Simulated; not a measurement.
Worked example: self-consistent single point of MnAu (CsCl type, Pm-3m before the atoms are moved and P1 after; 2 atoms in the cell) in the unnamed code.

Method of the run: LDA (PW92), PAW files made with PBE (plane waves; the unnamed code).

The change in words: atoms moved at random. Reference geometry:
```
MnAu
1.0
    3.20776     0.00000     0.00000
    0.00000     3.20776     0.00000
    0.00000     0.00000     3.20776
Mn Au
1 1
Cartesian
  1.60388   1.60388   1.60388
  0.00000   0.00000   0.00000
```
Moments meant for the start (each program seeds them in its own way; μB, in the order of the atoms Mn Au): 4.0 0.0.

Reference input (self-consistent single point, DFT, LDA (PW92), plane waves, PAW files made with PBE): basis.ecutwfc = 420 eV; kpoints.mp_grid.grid = 10 10 10; hamiltonian.xc = lda; hamiltonian.pseudopotentials = {kind: paw} (the program's default PAW files); magnetization.spin_polarized = true; scf.occupations.method = fermi_dirac; scf.occupations.width = 0.05 eV. This run's input differs from it in these lines:

Unnamed-code input:
```diff
@@ -6,4 +6,4 @@
   atoms:
-    - { symbol: Mn, position: [0.500000, 0.500000, 0.500000], spin: 4.0 }
-    - { symbol: Au, position: [0.000000, 0.000000, 0.000000] }
+    - { symbol: Mn, position: [0.497805, 0.506630, 0.506683], spin: 4.0 }
+    - { symbol: Au, position: [0.002195, -0.006630, -0.006683] }
 basis:
```

Log, with long lists cut:

```
SCF iter   1: F=—  HF=-16711.406179 eV  |F-HF|=—  |Δ(HF+E_count)|=         —  Δρ=2.17e-1 (↑1.42e-1 ↓2.17e-1)  dr2=6.27e1  dr2_m=5.03e-1  M=3.521 μB ∫|m|=3.526 μB  β_m=0.30  ethr=3.10e-3  ⟨swp⟩=5.0  Hψ=86397  notcnv=0
Mixer restart at iter 1: flushing history
all-band conjugate gradients solve this SCF's bands
preconditioner: auto → none
   [... lines left out ...]
SCF iter  11: F=—  HF=-16707.049577 eV  |F-HF|=—  |Δ(HF+E_count)|=   7.36e-8  Δρ=2.00e-6 (↑2.00e-6 ↓1.98e-6)  dr2=4.66e-9  dr2_m=9.94e-11  M=4.041 μB ∫|m|=4.131 μB  β_m=0.91  ethr=8.00e-10  ⟨swp⟩=2.0  Hψ=31935  notcnv=0  defer=501
SCF iter  12: F=-16707.049577 eV  HF=-16707.049577 eV  |F-HF|=3.06e-10  |Δ(HF+E_count)|=   1.11e-9  Δρ=7.68e-7 (↑7.68e-7 ↓4.59e-7)  dr2=3.75e-10  dr2_m=1.58e-11  M=4.041 μB ∫|m|=4.131 μB  ethr=1.37e-11  ⟨swp⟩=3.8  Hψ=76914  notcnv=0
SCF 1 converged in 12 iterations: F = -16707.049577 eV  dr2 = 3.75e-10
Magnetization: 4.0405 μB (19.0203 up, 14.9797 down)
Absolute magnetization: 4.1324 μB (∫|ρ↑−ρ↓|, with the PAW one-centre terms)
Spin contamination: 0.1065 ħ² per cell (⟨S²⟩ above its minimum at these occupations)
Per-site moments (μB) at R_I (Å): [(3.8004301843175865, 1.1222724032970484), (0.10469202714184747, 1.1222724032970484)]
Free energy (F): -16707.049577 eV
Internal energy: -16707.034554 eV  (E = F + TS)
E sigma→0 (E₀):  -16707.042066 eV
Entropy (-TS):   -0.015023 eV (-7.512 meV/atom)
Fermi energy:    16.951932 eV
--- Forces (eV/Å), atoms counted from 1 ---
  atom   1  Mn     0.04859878    -0.14561407    -0.14675751
  atom   2  Au    -0.04859630     0.14561028     0.14675235
--- Stress (GPa, compression-positive) ---
      -11.038563      -0.044900      -0.045255
       -0.044900     -11.087885       0.135877
       -0.045255       0.135876     -11.088738
  P = ⅓ Tr σ = -11.0717 GPa (-110.717 kbar)
  The stress holds the Pulay correction. Without it, at fixed plane waves, as pw.x and ABINIT print it: P = -11.1617 GPa
```

The run converged in 12 iterations. Against the reference run the free energy rises by 3.3 meV/atom, the pressure goes from -11.25 to -11.07 GPa, the largest force goes from 0.000 to 0.212 eV/Å and the size of the net moment stays at 2.02 μB/atom.

The starting cell comes from a database of computed structures (which also holds hypothetical and non-ambient phases and stackings), without a prior relaxation at this level. For this run, on top of that: atoms moved at random. With one magnetic atom in the cell only a parallel order is possible, so the antiferromagnetic order of real MnAu is not covered here. With a pressure of about -11 GPa the cell is away from its equilibrium volume at this level. The unnamed code's pressure includes its estimate of the finite-basis (Pulay) stress.

Cost on one core of a shared machine: roughly 50 s.
